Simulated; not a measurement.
Results of LDA (plane waves, PAW) for white tin (β-Sn).

Settings: plane-wave cutoff 520 eV, 24×24×24 k mesh, Fermi–Dirac smearing of a width set by the program, scalar-relativistic PAW data made under PBE.

Computed at the level's own relaxed cell.

```
Sn
1.0
   -2.89371     2.89371     1.56277
    2.89371    -2.89371     1.56277
    2.89371     2.89371    -1.56277
Sn
2
Direct
  0.00000   0.00000   0.00000
  0.75000   0.25000   0.50000
```

Give the elastic tensor (Voigt notation, GPa, ions relaxed, in the Cartesian axes of the cell as printed).


```
   76.0    64.8    38.1     0.0     0.0     0.0
   64.8    76.0    38.1     0.0     0.0     0.0
   38.1    38.1   102.4     0.0     0.0     0.0
    0.0     0.0     0.0    25.2     0.0     0.0
    0.0     0.0     0.0     0.0    25.2     0.0
    0.0     0.0     0.0     0.0     0.0    26.5
```

Measured, for comparison: elastic constant C11 75.3 GPa, elastic constant C12 61.6 GPa, elastic constant C44 21.9 GPa, elastic constant C33 95.5 GPa, elastic constant C13 44 GPa, elastic constant C66 23.4 GPa (temperature not stated, not corrected to a static lattice; as tabulated in Blaschke (2018), arXiv:1804.01586). Computed (rounded) less measured: elastic constant C11 +0.9 %, elastic constant C12 +5 %, elastic constant C44 +15 %, elastic constant C33 +7 %, elastic constant C13 -13 %, elastic constant C66 +13 %. A static lattice is as a rule a little smaller and stiffer than an uncorrected measurement, which can account for part of this.

The computed numbers hold no vibrational or temperature effects.

The program is a code for electronic structure.
